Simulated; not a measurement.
**Ga(P,As,Sb): Ga$_{16}$As$_{7}$P$_{3}$Sb$_{6}$**

A 32-atom cell of Ga(P,As,Sb) started in the zinc blende structure, site fractions P 0.188, As 0.438, Sb 0.375, short-range order -0.23 among the nearest mixed sites of the first mixed sublattice (0 is random, a negative value favours unlike neighbours), space group P1 at the end.

The mixing enthalpy is taken against the end members in the zinc blende type, relaxed in the same cell and mesh.

Calculation: PBE (plane waves to 420 eV, PAW). Scalar-relativistic, without spin–orbit coupling; with elements this heavy it can move edges by tenths of an eV. Its k-point mesh 3×3×3, Fermi–Dirac width 0.01 eV.

- volume per atom: 25.36 Å³
- As–Ga bonds (within 1.22 times the sum of covalent radii): 2.514 Å on average, from 2.477 to 2.553 (28)
- Ga–Sb bonds (within 1.22 times the sum of covalent radii): 2.641 Å on average, from 2.606 to 2.685 (24)
- Ga–P bonds (within 1.22 times the sum of covalent radii): 2.436 Å on average, from 2.421 to 2.450 (12)
- mixing enthalpy per site of the mixed sublattice: 75 meV
- departure of the mean lattice parameter from Vegard's line: under 0.15 %, inside the noise of the relaxations
- PBE gap over the mesh and listed points off it: closed or nearly so

```yaml
crystal:
  lattice:
    - [-5.87589, 5.88177, 5.87541]
    - [5.87514, -5.87709, 5.86999]
    - [5.87612, 5.87732, -5.87074]
  atoms:
    - { symbol: Ga, position: [0.97975, 0.24616, 0.73860] }
    - { symbol: Ga, position: [0.00693, 0.50726, 0.51544] }
    - { symbol: Ga, position: [0.99557, 0.75878, 0.25110] }
    - { symbol: Ga, position: [0.25869, 0.99460, 0.75028] }
    - { symbol: Ga, position: [0.98216, 0.98473, 0.99374] }
    - { symbol: Ga, position: [0.23933, 0.23916, 0.50754] }
    - { symbol: Ga, position: [0.26141, 0.51707, 0.26482] }
    - { symbol: Ga, position: [0.49284, 0.75877, 0.75127] }
    - { symbol: Ga, position: [0.24027, 0.75469, 0.98362] }
    - { symbol: Ga, position: [0.50389, 0.00697, 0.51372] }
    - { symbol: Ga, position: [0.51822, 0.26144, 0.25116] }
    - { symbol: Ga, position: [0.75640, 0.49139, 0.74700] }
    - { symbol: Ga, position: [0.52090, 0.50751, 0.01587] }
    - { symbol: Ga, position: [0.74306, 0.74150, 0.48515] }
    - { symbol: Ga, position: [0.75658, 0.99127, 0.24817] }
    - { symbol: Ga, position: [0.74386, 0.24013, 0.98399] }
    - { symbol: Sb, position: [0.25080, 0.50243, 0.99709] }
    - { symbol: P, position: [0.24967, 0.75245, 0.74806] }
    - { symbol: As, position: [0.24932, 0.99668, 0.50278] }
    - { symbol: As, position: [0.50632, 0.24909, 0.99735] }
    - { symbol: Sb, position: [0.25062, 0.24790, 0.25215] }
    - { symbol: Sb, position: [0.50306, 0.50237, 0.75167] }
    - { symbol: As, position: [0.50639, 0.75896, 0.50787] }
    - { symbol: As, position: [0.74349, 0.99669, 0.99750] }
    - { symbol: Sb, position: [0.50229, 0.99974, 0.25084] }
    - { symbol: P, position: [0.74525, 0.24744, 0.74689] }
    - { symbol: As, position: [0.75645, 0.50361, 0.50303] }
    - { symbol: As, position: [0.99430, 0.74521, 0.99618] }
    - { symbol: P, position: [0.75476, 0.75162, 0.25182] }
    - { symbol: Sb, position: [0.99778, 0.99625, 0.74545] }
    - { symbol: As, position: [0.99395, 0.24747, 0.49899] }
    - { symbol: Sb, position: [0.99569, 0.50065, 0.25087] }
```
